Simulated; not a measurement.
The structure below was relaxed with r2SCAN (plane waves to 500 eV, PAW, no SOC), at pressure 0.9 GPa.

```
CsSnBr3
1.0
    5.75646     0.00000     0.00000
    0.00000     5.75646     0.00000
    0.00000     0.00000     5.75646
Cs Sn Br
1 1 3
Direct
  0.00000   0.00000   0.00000
  0.50000   0.50000   0.50000
  0.00000   0.50000   0.50000
  0.50000   0.50000   0.00000
  0.50000   0.00000   0.50000
```

Find the space group and the Wyckoff positions.

Space group Pm-3m (No. 221); a = 5.756 Å, b = 5.756 Å, c = 5.756 Å, α = 90.00°, β = 90.00°, γ = 90.00°

```tsv
atom	site	symmetry	x	y	z
Cs	1a	m-3m	0.0000	0.0000	0.0000
Sn	1b	m-3m	0.5000	0.5000	0.5000
Br	3c	4/mm.m	0.0000	0.5000	0.5000
```

Describe the coordination.

The crystal has 5 atoms in its conventional cell. Conventional cell: a = b = c = 5.7565 Å, α = β = γ = 90.00°. Cs is coordinated by 12 Br at 4.070 Å (cuboctahedral). Sn sees 6 Br at 2.878 Å (octahedral). Br is coordinated by 2 Sn at 2.878 Å and 4 Cs at 4.070 Å (octahedral). (Neighbours: up to the widest gap in distance over summed covalent radii, below 1.35, at either atom; cation-cation and far metal-metal contacts left out.)

Load acts through the strain it causes; cell and atoms are relaxed under it. No phonon test of stability was made. The cell was made from CsSnBr₃ in the cubic perovskite structure (space group Pm-3m, No. 221) by this change: pressure 0.9 GPa. Many cubic perovskites are stable only at high temperature; tilts and polar distortions were not tested.

The program is a code for electronic structure.
